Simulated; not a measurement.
Worked example: self-consistent single point of KCrF3 (P4mm, 5 atoms in the cell) in the unnamed code.

Method of the run: LDA (PW92)+U, default PAW files made with PBE (plane waves; the unnamed code).

```xyz
5
Lattice="4.1059 0.0000 0.0000 0.0000 4.1059 0.0000 0.0000 0.0000 4.6144" Properties=species:S:1:pos:R:3 pbc="T T T"
K      2.0529     2.0529     2.3572
Cr     0.0000     0.0000     0.0000
F      0.0000     0.0000     2.3072
F      0.0000     2.0529     0.0000
F      2.0529     0.0000     0.0000
```
Moments meant for the start (each program seeds them in its own way; μB, in the order of the atoms K Cr F F F): 0.0 3.0 0.0 0.0 0.0.

Reference input (self-consistent single point, DFT, LDA (PW92)+U, plane waves, default PAW files made with PBE): basis.ecutwfc = 30.9 Ry; kpoints.mp_grid.grid = 5 5 5; hamiltonian.xc = lda; hamiltonian.pseudopotentials = {kind: paw} (the program's default PAW files); hamiltonian.hubbard.sites = [{species: Cr, l: d, u_eff: 3.7}] eV; hamiltonian.hubbard.projectors = ortho-atomic; magnetization.spin_polarized = true; scf.occupations.method = fermi_dirac; scf.occupations.width = 0.0007 Ry. This run's input differs from it in these lines:

Unnamed-code input:
```diff
@@ -13,3 +13,3 @@
 basis:
-  ecutwfc: 30.9 Ry
+  ecutwfc: 41.5 Ry
 kpoints:
```

Output, abridged:

```
SCF iter   1: F=—  HF=-7208.964392 eV  |F-HF|=—  |Δ(HF+E_count)|=         —  Δρ=1.44e-1 (↑1.44e-1 ↓1.03e-1)  dr2=3.88e1  dr2_m=1.13e0  M=4.000 μB ∫|m|=4.262 μB  β_m=1.00  ethr=3.10e-3  ⟨swp⟩=6.7  Hψ=4561  notcnv=0
all-band conjugate gradients solve this SCF's bands
preconditioner: auto → Resta (q_TF=auto, 2.481 Å⁻¹)
spin=Collinear: Resta preconditioning applied to the charge; magnetization (m = ρ↑ − ρ↓) channel mixes plain (no charge-response kernel on spin).
   [... lines left out ...]
SCF iter  14: F=—  HF=-7202.678155 eV  |F-HF|=—  |Δ(HF+E_count)|=   4.98e-7  Δρ=1.43e-5 (↑1.43e-5 ↓1.24e-5)  dr2=7.80e-7  dr2_m=1.77e-9  M=4.000 μB ∫|m|=4.053 μB  β_m=0.87  ethr=8.19e-9  ⟨swp⟩=2.4  Hψ=1663  notcnv=0  defer=52
SCF iter  15: F=-7202.678155 eV  HF=-7202.678155 eV  |F-HF|=2.70e-8  |Δ(HF+E_count)|=   2.19e-7  Δρ=6.47e-6 (↑6.47e-6 ↓4.04e-6)  dr2=9.67e-8  dr2_m=5.52e-9  M=4.000 μB ∫|m|=4.053 μB  ethr=2.27e-10  ⟨swp⟩=8.9  Hψ=4977  notcnv=0
SCF 1 converged in 15 iterations: F = -7202.678155 eV  dr2 = 9.67e-8
Crystal: 5 atoms, lattice volume = 77.792 Å³
Symmetry: 4 space group operations
k-points: 27 of 125 (time reversal used)
Initial density: read from a saved state, or passed on in memory by an earlier SCF of this step, an earlier step, the calling program or the single point that …
Starting moments: Σ|m| = 3 μB on 1 of 5 sites; this step starts from the density that it was given
Initial wavefunctions: those read from a saved state, or passed on in memory by an earlier step or the calling program
iter 1 solved again at ethr=2.20e-10 eV; its pass at ethr=2.27e-6 eV (dr2=9.67e-8 eV) is discarded
   [... lines left out ...]
preconditioner: auto → Resta (q_TF=auto, 2.481 Å⁻¹)
spin=Collinear: Resta preconditioning applied to the charge; magnetization (m = ρ↑ − ρ↓) channel mixes plain (no charge-response kernel on spin).
Absolute magnetization: 4.0579 μB (∫|ρ↑−ρ↓|, with the PAW one-centre terms)
Free energy (F): -7202.678155 eV
Fermi energy:    6.279584 eV
   [... lines left out ...]
--- Stress (GPa, compression-positive) ---
       -8.282839       0.000000      -0.000000
        0.000000      -8.282839       0.000000
       -0.000000       0.000000      -5.794262
  P = ⅓ Tr σ = -7.4533 GPa (-74.533 kbar)
  The stress holds the Pulay correction. Without it, at fixed plane waves, as pw.x and ABINIT print it: P = -7.4616 GPa
Occupation matrices written to occupation_matrices
```

The run converged in 18 iterations. 

The starting cell comes from a database of computed structures (which also holds hypothetical and non-ambient phases and stackings), without a prior relaxation at this level. Its lattice was rescaled by up to half a per cent. One atom was moved a little off its site on purpose. With one magnetic atom in the cell only a parallel order is possible. With U or open f shells several self-consistent states can exist. The unnamed code's pressure includes its estimate of the finite-basis (Pulay) stress.

These are the values that this program gave, and no reference: magnets with a U can end in a higher state.

Cost on one core of a shared machine: roughly 30 s.
